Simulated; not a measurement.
Results of r²SCAN+SOC (plane waves, PAW) for cubic perovskite TlCdF3.

Settings: plane-wave cutoff 560 eV, 8×8×8 k mesh, Fermi–Dirac smearing 0.01 eV, PAW data made under PBE.

Cell (measured lattice):

```xyz
5
Lattice="4.4000 0.0000 0.0000 0.0000 4.4000 0.0000 0.0000 0.0000 4.4000" Properties=species:S:1:pos:R:3 pbc="T T T"
Tl     0.0000     0.0000     0.0000
Cd     2.2000     2.2000     2.2000
F      2.2000     0.0000     2.2000
F      0.0000     2.2000     2.2000
F      2.2000     2.2000     0.0000
```

Problem. Predict the band gap, smallest direct gap on the k points sampled and Γ–Γ gap.

Solution. 
- band gap: 4.10 eV (indirect)
- smallest direct gap on the k points sampled: 4.52 eV
- Γ–Γ gap: 7.44 eV

Note: cell and atoms aren't relaxed at this level (pressure 0.3 GPa).

Static lattice: no zero-point or thermal effects.

The result took roughly 4 core-minutes.
